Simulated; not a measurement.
Step 4 of a relaxation of a melt-quenched model of amorphous Si30N44Ti3. It is a model cell: composition and starting density were chosen by hand, and all elements were melted together.

```
CELL_PARAMETERS angstrom
      9.62857    -0.15946    -0.08098
     -0.15946     9.66582     0.15613
     -0.08098     0.15613     9.63785
ATOMIC_POSITIONS crystal
  Si 0.88998 0.80482 0.75751
  Si 0.32188 0.53699 0.90855
  Si 0.37492 0.84391 0.87212
  Si 0.09068 0.33086 0.91936
  Si 0.66269 0.81259 0.01657
  Si 0.86042 0.57594 0.97023
  Si 0.23093 0.95242 0.12143
  Si 0.21527 0.74028 0.37336
  Si 0.01871 0.15355 0.19018
  Si 0.26561 0.96141 0.59271
  Si 0.69149 0.90360 0.52763
  Si 0.30627 0.46054 0.16591
  Si 0.69919 0.45160 0.53669
  Si 0.71758 0.04051 0.23963
  Si 0.73875 0.15479 0.52928
  Si 0.19861 0.68039 0.67958
  Si 0.74307 0.27484 0.05315
  Si 0.44841 0.18538 0.14418
  Si 0.31597 0.12688 0.85756
  Si 0.81635 0.30490 0.77091
  Si 0.02275 0.11281 0.68623
  Si 0.27506 0.37267 0.66674
  Si 0.23172 0.17793 0.44041
  Si 0.61047 0.69385 0.33455
  Si 0.38666 0.70887 0.13947
  Si 0.99029 0.52327 0.67498
  Si 0.44520 0.95387 0.35961
  Si 0.60437 0.06221 0.80945
  Si 0.89016 0.69349 0.46563
  Si 0.48134 0.36530 0.40917
  N  0.74924 0.44226 0.00219
  N  0.56902 0.26224 0.04705
  N  0.65893 0.03072 0.64547
  N  0.01919 0.20284 0.01369
  N  0.29206 0.61125 0.26927
  N  0.64497 0.29221 0.46415
  N  0.47594 0.18118 0.80404
  N  0.36700 0.05473 0.47452
  N  0.31196 0.10555 0.04358
  N  0.33192 0.32104 0.51205
  N  0.04079 0.73132 0.37722
  N  0.55178 0.83031 0.43682
  N  0.95428 0.42235 0.82628
  N  0.17285 0.23794 0.77997
  N  0.95880 0.97450 0.79803
  N  0.78417 0.71131 0.32534
  N  0.12904 0.07155 0.55958
  N  0.97200 0.64676 0.08361
  N  0.77305 0.92398 0.10870
  N  0.42281 0.55532 0.05238
  N  0.39716 0.32430 0.24894
  N  0.16356 0.50699 0.63886
  N  0.75561 0.17065 0.88856
  N  0.30017 0.87773 0.27738
  N  0.19623 0.43940 0.01079
  N  0.86923 0.52459 0.54028
  N  0.32274 0.68660 0.80586
  N  0.82833 0.17661 0.18135
  N  0.12753 0.21543 0.30537
  N  0.05026 0.96958 0.14088
  N  0.25452 0.78850 0.54743
  N  0.77998 0.72710 0.89265
  N  0.53621 0.05940 0.24106
  N  0.81584 0.79724 0.59279
  N  0.55190 0.90190 0.89831
  N  0.29729 0.82125 0.02893
  N  0.38897 0.42978 0.79083
  N  0.88623 0.21820 0.63161
  N  0.02412 0.69258 0.73045
  N  0.76969 0.02635 0.41193
  N  0.68326 0.40567 0.71356
  N  0.57024 0.53239 0.42817
  N  0.29418 0.96903 0.77269
  N  0.56169 0.74967 0.16391
  Ti 0.93731 0.77818 0.20228
  Ti 0.55827 0.36404 0.86564
  Ti 0.91053 0.03135 0.98035
```

The numbers are results of PBE, scalar-relativistic without spin-orbit coupling (plane waves to 420 eV, PAW), not measurements. Sampling: the zone centre alone; Fermi-Dirac width 0.02 eV; no spin polarisation.

Q: List the forces that the calculation returns.

A: 
| atom | Fx | Fy | Fz |
|---|---|---|---|
| Si1 | 0.04 | -0.02 | 0.07 |
| Si2 | 0.35 | -0.19 | 0.31 |
| Si3 | -0.04 | -0.06 | 0.01 |
| Si4 | -0.09 | 0.18 | -0.02 |
| Si5 | -0.06 | -0.02 | 0.08 |
| Si6 | -0.35 | 0.28 | 0.27 |
| Si7 | -0.03 | 0.05 | -0.10 |
| Si8 | 0.02 | -0.16 | 0.03 |
| Si9 | 0.01 | -0.03 | 0.00 |
| Si10 | -0.02 | 0.06 | -0.01 |
| Si11 | 0.03 | 0.01 | -0.04 |
| Si12 | 0.19 | 0.12 | -0.26 |
| Si13 | 0.02 | -0.02 | -0.02 |
| Si14 | 0.05 | -0.04 | -0.04 |
| Si15 | 0.05 | 0.01 | 0.04 |
| Si16 | -0.05 | -0.11 | 0.03 |
| Si17 | -0.14 | -0.09 | 0.12 |
| Si18 | 0.05 | 0.14 | 0.05 |
| Si19 | -0.08 | 0.06 | 0.07 |
| Si20 | 0.26 | -0.07 | -0.05 |
| Si21 | -0.03 | -0.01 | -0.02 |
| Si22 | -0.04 | 0.11 | 0.01 |
| Si23 | 0.05 | -0.03 | -0.02 |
| Si24 | -0.03 | -0.04 | -0.06 |
| Si25 | -0.12 | -0.07 | 0.07 |
| Si26 | 0.08 | -0.02 | 0.08 |
| Si27 | 0.01 | 0.09 | 0.03 |
| Si28 | 0.02 | 0.07 | 0.09 |
| Si29 | 0.00 | 0.00 | 0.04 |
| Si30 | -0.08 | -0.05 | 0.00 |
| N31 | 0.20 | 0.13 | 0.00 |
| N32 | -0.26 | -0.06 | 0.12 |
| N33 | -0.04 | 0.02 | -0.03 |
| N34 | -0.09 | -0.17 | -0.03 |
| N35 | -0.04 | 0.05 | 0.10 |
| N36 | 0.02 | 0.00 | -0.07 |
| N37 | 0.07 | -0.07 | -0.09 |
| N38 | -0.05 | -0.05 | -0.05 |
| N39 | 0.01 | 0.02 | -0.02 |
| N40 | 0.01 | -0.02 | 0.01 |
| N41 | -0.08 | 0.03 | -0.01 |
| N42 | -0.05 | -0.05 | 0.05 |
| N43 | 0.13 | -0.28 | -0.21 |
| N44 | 0.07 | -0.05 | 0.05 |
| N45 | 0.05 | -0.04 | -0.11 |
| N46 | -0.01 | -0.03 | 0.06 |
| N47 | 0.01 | -0.07 | -0.01 |
| N48 | 0.03 | 0.11 | 0.09 |
| N49 | 0.03 | -0.03 | 0.07 |
| N50 | -0.36 | -0.03 | -0.16 |
| N51 | 0.07 | -0.10 | 0.11 |
| N52 | -0.05 | 0.00 | -0.04 |
| N53 | 0.10 | 0.01 | 0.00 |
| N54 | 0.07 | -0.03 | -0.01 |
| N55 | 0.11 | 0.00 | -0.11 |
| N56 | 0.07 | 0.05 | -0.07 |
| N57 | 0.00 | 0.07 | -0.03 |
| N58 | 0.03 | 0.04 | 0.01 |
| N59 | 0.00 | 0.10 | -0.02 |
| N60 | 0.03 | 0.03 | 0.09 |
| N61 | -0.01 | 0.04 | -0.07 |
| N62 | 0.08 | -0.02 | -0.04 |
| N63 | 0.01 | -0.02 | 0.02 |
| N64 | -0.02 | 0.02 | 0.02 |
| N65 | 0.00 | 0.13 | -0.06 |
| N66 | -0.07 | 0.08 | -0.03 |
| N67 | 0.06 | -0.06 | 0.11 |
| N68 | 0.02 | -0.05 | -0.06 |
| N69 | 0.00 | 0.01 | -0.02 |
| N70 | 0.00 | 0.02 | 0.04 |
| N71 | 0.11 | -0.11 | -0.19 |
| N72 | 0.06 | 0.04 | 0.01 |
| N73 | -0.03 | -0.06 | -0.03 |
| N74 | 0.11 | 0.02 | -0.02 |
| Ti75 | 0.03 | -0.08 | -0.18 |
| Ti76 | -0.47 | -0.03 | 0.16 |
| Ti77 | -0.05 | 0.32 | -0.11 |
(forces in eV/Å)
